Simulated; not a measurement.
The parent structure is LiF in the rock salt structure (space group Fm-3m, No. 225).

```xyz
2
Lattice="0.0000 2.0039 2.0039 2.0039 0.0000 2.0039 2.0039 2.0039 0.0000" Properties=species:S:1:pos:R:3 pbc="T T T"
Li     0.0000     0.0000     0.0000
F      2.0039     2.0039     2.0039
```

Cartesian axes are those of the cell as printed.

Calculations: Kohn–Sham DFT with the PBEsol functional, run with PAW and 420 eV plane waves, no SOC.

For the base:

The shortest interatomic distance is 2.004 Å. The band gap is 9.05 eV. The electron mass is 0.88 mₑ (at Γ).

Perturbation: compressive biaxial strain of 2.50 % in the plane normal to [001], as in epitaxy on a mismatched substrate; the out-of-plane cell vector and the atoms relax.

### Question
How does this affect the band gap?

### Answer
The band gap rises by 0.22 eV (9.05 eV → 9.27 eV).

### Question
What happens to the electron mass?

### Answer
The electron mass goes from 0.88 mₑ (at Γ) to 0.90 mₑ (at Γ).

### Question
What happens to the valence-band top at Γ?

### Answer
The valence-band top at Γ (three highest levels, from the VBM) is 0.00, -0.09, -0.09 eV.

### Question
Predict the new ratio −ε⊥/ε∥.

### Answer
The ratio −ε⊥/ε∥ is 0.78.

Effective masses come from finite differences of ±0.01 Å⁻¹. Whether these cells are dynamically stable was not tested.
